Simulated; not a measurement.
**GaN: response to strain**

Consider GaN in the zinc blende structure (space group F-43m, No. 216).

```
GaN
1.0
    0.00000     2.27440     2.27440
    2.27440     0.00000     2.27440
    2.27440     2.27440     0.00000
N Ga
1 1
Direct
  0.75000   0.75000   0.75000
  0.00000   0.00000   0.00000
```

Cartesian axes are those of the cell as printed.

Strains are applied to the cell and any free atomic positions relax; under biaxial strain the out-of-plane vector relaxes too.

Computed with an electronic-structure code, PBE, PAW, cutoff 420 eV, without spin-orbit coupling, earlier PAW set.

Notes on the quantities. energy relative to the base: free energy F.

| change | energy relative to the base | electron mass | space group | volume per atom |
|---|---|---|---|---|
| base | 0 meV/atom | 0.14 mₑ (at Γ) | F-43m (No. 216) | 11.77 Å³ |
| biaxial strain −1.06 %, plane normal [001], relaxed out of plane | +2.1 meV/atom | 0.15 mₑ (at Γ) | I-4m2 (No. 119) | 11.64 Å³ |
| biaxial strain +0.59 %, plane normal [001], relaxed out of plane | +0.6 meV/atom | 0.14 mₑ (at Γ) | I-4m2 (No. 119) | 11.83 Å³ |
| uniaxial strain ε_xx = +0.53 % | +0.3 meV/atom | 0.14 mₑ (at Γ) | I-4m2 (No. 119) | 11.83 Å³ |
| uniaxial strain ε_xx = +1.91 % | +3.3 meV/atom | 0.13 mₑ (at Γ) | I-4m2 (No. 119) | 11.99 Å³ |
| tensor shear ε_xz = −3.02 % | ___ | – | Imm2 (No. 44) | 11.75 Å³ |

### Question
What belongs in the blanks?

### Answer

- tensor shear ε_xz = −3.02 %, energy relative to the base: +19 meV/atom

The levels and masses belong to the bands next to the band gap. Masses are band curvatures over ±0.01 Å⁻¹ around the edge. Whether these cells are dynamically stable was not tested. This is not the structure that GaN has at room temperature and ambient pressure.
